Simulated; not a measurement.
## Hypothetical diamond Nb, thickness series

Take Nb in the diamond structure (space group Fd-3m, No. 227; a = 5.8058 Å; a hypothetical phase, not in the database extracts checked) as the base. Axes: x, y, z lie along the cube axes.

Free-standing slabs (2 atom(s) a layer) normal to [110] with 15 Å of vacuum; in-plane cell held at that of the diamond phase. The atoms were relaxed from their diamond positions and kept the space group of the starting slab. They move far from the diamond stacking, so the layer count is that of the starting cut, and thickness and distances need not change smoothly with it.

Level of theory: PBEsol (plane waves to 420 eV, PAW, no spin-orbit coupling).

Notes on the quantities. layer's space group: with vacuum.

| variant | layer's space group | thickness between the outermost nuclei | shortest interatomic distance |
|---|---|---|---|
| base | – | – | 2.514 Å |
| 1 layer | Pmma (No. 51) | – | 2.302 Å |
| 2 layers | Pmna (No. 53) | 1.94 Å | 2.132 Å |
| 3 layers | Pmma (No. 51) | 2.78 Å | 2.577 Å |
| 4 layers | Pmna (No. 53) | 7.01 Å | 2.280 Å |
| 5 layers | Pmma (No. 51) | 6.74 Å | 2.292 Å |
| 6 layers | Pmna (No. 53) | 7.22 Å | 2.525 Å |


Stability against distortions was not tested. All final runs are without spin polarisation. They don't rule out magnetism in these hypothetical structures.

The program is a quantum-chemistry and plane-wave code.
